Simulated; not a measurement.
Take ZrS₂ in the CdI2 type structure (space group P-3m1, No. 164; a = 3.5781 Å, c = 5.5401 Å; layered, stacked along the Cartesian z axis) as the base. Axes: x lies along a and z along c of the hexagonal cell.

Calculations: PBEsol-D3(BJ)/PAW, scalar-relativistic without spin-orbit coupling.

One thing is altered: the cell is compressed by 2.50 % along x with no lateral relaxation; the atoms relax in the strained cell.

### Question
Predict the stress tensor and what it implies for the stiffness.

### Answer
Stress of the strained cell less that of the base (GPa, compression positive):
```
   3.87    0.00    0.00
   0.00    0.71   -0.12
   0.00   -0.12    0.32
```

Then −Δσ_ii/ε with ε = -0.0250 gives secant stiffness values (nonlinear terms included at this strain): C11 ≈ 155 GPa, C12 ≈ 29 GPa and C13 ≈ 13 GPa.

As a check, the harmonic strain energy −½ V₀ Δσ:ε is 6.2 meV/atom; the computed energy rise is 6.1 meV/atom.

No phonon test of stability was made.
